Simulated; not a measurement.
Structure of liquid or glassy (it is in mid-quench) Al$_{28}$O$_{42}$ (periodic cell): The frame is taken from the quench, at a set temperature of 1350 K (mean kinetic temperature of the ramp that ends there 1406 K), run with the CHGNet potential and a short-range wall. O atoms were pushed apart under 1.9 Å during the dynamics, to hinder bonds among them. The volume is set by the preparation, not predicted. It is a model cell: composition and starting density were chosen by hand, and all elements were melted together. The stretch lasted under a few ps.

```
CELL_PARAMETERS angstrom
      9.08889     0.00000     0.00000
      0.00000     9.08889     0.00000
      0.00000     0.00000     9.08889
ATOMIC_POSITIONS crystal
  Al 0.40506 0.78624 0.69168
  Al 0.08528 0.57032 0.18854
  Al 0.02123 0.83204 0.05928
  Al 0.72537 0.96312 0.17488
  Al 0.62708 0.53641 0.53298
  Al 0.90879 0.66327 0.49605
  Al 0.95171 0.05965 0.36021
  Al 0.38927 0.46863 0.26082
  Al 0.39907 0.41426 0.76162
  Al 0.22724 0.07747 0.83932
  Al 0.67054 0.38489 0.83103
  Al 0.22155 0.25852 0.43259
  Al 0.57194 0.64802 0.99184
  Al 0.88042 0.14170 0.91599
  Al 0.92971 0.36170 0.64155
  Al 0.60723 0.95476 0.87037
  Al 0.73373 0.64138 0.25933
  Al 0.19909 0.58206 0.56787
  Al 0.22904 0.86633 0.36678
  Al 0.84862 0.31869 0.16666
  Al 0.17352 0.25224 0.10444
  Al 0.69685 0.91246 0.51689
  Al 0.51963 0.24016 0.04447
  Al 0.92992 0.63584 0.79969
  Al 0.45172 0.11950 0.66013
  Al 0.32394 0.81272 0.07044
  Al 0.46782 0.09398 0.28140
  Al 0.99117 0.96134 0.64397
  O  0.31144 0.61323 0.72305
  O  0.72872 0.58258 0.84417
  O  0.71674 0.76584 0.10930
  O  0.28298 0.44569 0.42620
  O  0.85492 0.01917 0.52904
  O  0.30647 0.15501 0.02544
  O  0.03657 0.26976 0.51440
  O  0.54820 0.38366 0.63984
  O  0.92627 0.95798 0.20375
  O  0.28993 0.78625 0.52674
  O  0.09812 0.95072 0.47176
  O  0.71643 0.31797 0.03306
  O  0.34409 0.93237 0.23636
  O  0.40297 0.16153 0.46210
  O  0.88473 0.50915 0.22701
  O  0.41394 0.64117 0.15283
  O  0.18817 0.89346 0.95144
  O  0.55763 0.16314 0.83779
  O  0.81464 0.48179 0.53071
  O  0.78498 0.97972 0.95441
  O  0.33954 0.98564 0.72667
  O  0.57568 0.95306 0.65921
  O  0.94105 0.78395 0.67786
  O  0.57317 0.55213 0.35336
  O  0.81794 0.26681 0.76933
  O  0.14446 0.75348 0.18336
  O  0.99672 0.25172 0.01689
  O  0.57922 0.70207 0.60880
  O  0.27903 0.26421 0.72124
  O  0.78886 0.77172 0.39332
  O  0.12400 0.15815 0.27299
  O  0.60762 0.96051 0.34405
  O  0.22396 0.43368 0.13766
  O  0.57443 0.04378 0.06045
  O  0.02752 0.07230 0.79666
  O  0.05628 0.52039 0.70507
  O  0.48817 0.80657 0.92266
  O  0.47101 0.28140 0.22204
  O  0.00408 0.63861 0.98567
  O  0.07904 0.62396 0.43568
  O  0.46922 0.45747 0.93148
  O  0.78532 0.16571 0.27372
```

The numbers are results of PBE, scalar-relativistic without spin-orbit coupling (plane waves to 420 eV, PAW), not measurements. Sampling: the zone centre alone; Fermi-Dirac width 0.1 eV; no spin polarisation.

**Question.** What static pressure (without the ions' kinetic part) does the frame have on this sampling and cutoff?

**Answer.** 1.38 GPa

**Question.** Give the DFT forces beside those of the CHGNet potential, and the mean absolute difference of the components.

**Answer.** 
```csv
atom,Fx,Fy,Fz,Fx CHGNet,Fy CHGNet,Fz CHGNet
Al1,0.78,-0.02,-2.35,0.66,0.32,-1.81
Al2,-1.27,-0.63,-0.49,-0.94,-0.63,-0.62
Al3,-0.45,1.04,-0.71,-0.66,0.87,-0.86
Al4,-0.46,1.00,-0.33,-0.24,0.87,-0.69
Al5,-1.64,-0.98,1.48,-1.42,-0.77,1.44
Al6,0.43,-0.20,1.55,0.19,-0.15,1.41
Al7,1.49,2.77,0.81,1.36,2.45,0.80
Al8,1.84,1.23,-0.06,1.42,1.26,-0.31
Al9,-3.27,1.46,-1.49,-3.20,1.36,-1.63
Al10,-1.39,1.31,2.76,-1.34,1.03,2.37
Al11,0.06,-0.73,0.44,0.13,-0.74,0.53
Al12,-1.65,-1.18,1.56,-1.34,-0.91,1.38
Al13,0.34,-1.21,0.37,0.50,-1.15,0.67
Al14,0.07,0.65,-2.05,-0.34,0.10,-1.81
Al15,1.84,-0.21,-1.27,1.64,-0.14,-0.97
Al16,-0.37,3.41,0.67,0.07,2.95,0.74
Al17,-1.40,-0.15,0.08,-1.28,-0.07,-0.28
Al18,2.19,0.67,0.51,2.09,0.30,0.74
Al19,-0.57,-1.39,0.96,-0.51,-1.28,0.73
Al20,0.33,-0.84,0.83,0.55,-0.78,0.71
Al21,-2.04,-0.76,1.21,-2.15,-0.52,1.16
Al22,-1.97,-1.52,-2.12,-1.51,-1.14,-2.00
Al23,0.30,-1.68,-3.75,0.55,-1.58,-3.09
Al24,-0.09,-0.88,3.24,-0.12,-0.65,2.89
Al25,0.72,2.42,-1.19,0.68,2.09,-0.94
Al26,0.57,0.11,1.58,0.47,-0.01,1.18
Al27,0.28,-2.82,1.38,0.26,-2.35,0.98
Al28,2.15,0.98,-1.31,2.02,1.02,-0.97
O29,1.56,-2.47,1.38,1.72,-2.13,1.30
O30,0.39,-0.76,0.61,0.16,-0.84,0.51
O31,-1.26,-2.56,0.06,-1.08,-2.32,0.32
O32,0.50,-0.02,0.45,0.43,-0.03,0.48
O33,-2.26,0.82,0.39,-2.12,0.78,0.33
O34,1.07,-0.12,-3.09,1.26,-0.22,-2.92
O35,0.78,-0.57,-0.20,0.61,-0.55,-0.22
O36,1.10,0.81,1.26,1.16,0.74,1.19
O37,0.55,-3.36,-3.18,0.57,-3.13,-2.94
O38,1.36,-2.01,0.09,1.39,-2.03,-0.03
O39,-1.89,1.81,-0.13,-1.97,1.73,-0.16
O40,-2.08,0.48,-1.89,-2.01,0.55,-2.05
O41,0.97,1.22,-1.24,0.93,1.12,-0.91
O42,-1.11,-0.72,0.51,-0.94,-0.66,0.45
O43,0.60,-0.38,-0.25,0.50,-0.57,-0.15
O44,0.87,0.81,-2.18,0.80,0.88,-1.97
O45,-0.87,0.13,0.45,-0.70,0.16,0.39
O46,-0.75,1.47,-1.06,-0.85,1.61,-1.33
O47,0.28,1.77,0.63,0.30,1.54,0.57
O48,2.28,-0.79,-1.61,2.35,-0.47,-1.41
O49,-1.25,-2.62,0.17,-0.90,-2.40,0.11
O50,1.38,1.21,1.49,0.87,0.94,1.20
O51,-1.28,-1.95,-0.41,-1.15,-1.98,-0.53
O52,0.91,-0.81,-2.44,0.84,-0.79,-2.17
O53,0.48,1.20,-0.37,0.37,1.18,-0.36
O54,1.36,-0.03,2.51,1.18,0.00,2.47
O55,-0.06,1.26,2.38,0.12,1.34,2.36
O56,0.21,0.66,0.42,0.25,0.82,0.48
O57,1.15,-0.86,0.68,1.18,-0.89,0.67
O58,1.03,-1.69,1.05,0.87,-1.53,1.13
O59,1.08,1.86,0.52,0.88,1.58,0.57
O60,0.14,0.83,-0.02,-0.12,0.77,0.07
O61,-1.45,1.15,1.17,-1.38,0.98,1.10
O62,-1.50,0.44,3.94,-1.65,0.38,3.79
O63,0.90,-0.37,-0.25,0.88,-0.37,-0.32
O64,-2.36,-1.57,-0.37,-2.24,-1.59,-0.57
O65,-1.23,-0.30,-1.40,-1.37,-0.36,-1.32
O66,-0.60,1.50,0.50,-0.50,1.27,0.65
O67,-0.55,1.66,0.04,-0.43,1.58,0.29
O68,-1.74,0.43,-3.66,-1.86,0.53,-3.50
O69,2.91,-0.69,0.98,2.80,-0.65,0.86
O70,1.56,1.29,-0.26,1.33,1.31,-0.19
```
(forces in eV/Å)
Mean absolute difference 0.156 eV/Å against an r.m.s. DFT component of 1.42 eV/Å.
